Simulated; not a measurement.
# TlBr: biaxial strain −1.00 %, plane normal [001], relaxed out of plane

Base system: TlBr in the CsCl type structure (space group Pm-3m, No. 221; a = 4.053 Å). Axes: x, y, z lie along the cube axes.

The change: biaxial strain −1.00 %, plane normal [001], relaxed out of plane (Cartesian); in-plane vectors clamped, the third vector and the atoms free.

Level of theory: PBE (plane waves to 420 eV, PAW, no spin-orbit coupling). k-mesh 8×8×8 (Γ-centred); smearing 0.05 eV (Fermi–Dirac).

The volume per atom shrinks by 0.448 Å³, from 33.29 Å³ to 32.85 Å³ and the space group becomes P4/mmm (No. 123) (base: Pm-3m (No. 221)). The shortest interatomic distance falls by 0.0156 Å to 3.495 Å and the energy rises by 0.8 meV/atom. The pressure (mean of the normal stresses, compression positive) grows by 0.274 GPa to 0.27 GPa and the band gap shrinks by 0.096 eV, from 1.99 eV to 1.90 eV. The gap character comes out as indirect, Z → X and the smallest direct gap drops by 0.05 eV (1.99 eV → 1.94 eV). The electron mass changes from 0.18 mₑ along k, 0.24 mₑ across (at X) to 0.17 mₑ along k, 0.24 mₑ across (at X) and the hole mass changes from 0.31 mₑ along k, 0.52 mₑ across (at X) to 0.29 mₑ along k, 0.51 mₑ across (at X). The valley order (the lowest conduction-band minima on the path, energy above the VBM, named in the base's zone) goes from X along ⟨100⟩ 1.99 eV; R along ⟨111⟩ 2.35 eV to X along [010] 1.90 eV; X along [001] 2.00 eV; R along [111] 2.24 eV and the out-of-plane strain comes out as +0.66 %. The ratio −ε⊥/ε∥ is 0.66 and the mean in-plane stress (compression positive) comes out as +0.4 GPa.

Spin-orbit coupling, missing from the scalar runs, can matter with Tl. Masses are band curvatures over ±0.01 Å⁻¹ around the edge. Along k means along the line from Γ to the band edge. Whether these cells are dynamically stable was not tested. k-point labels follow each cell's own Brillouin zone.

The program is a first-principles code.
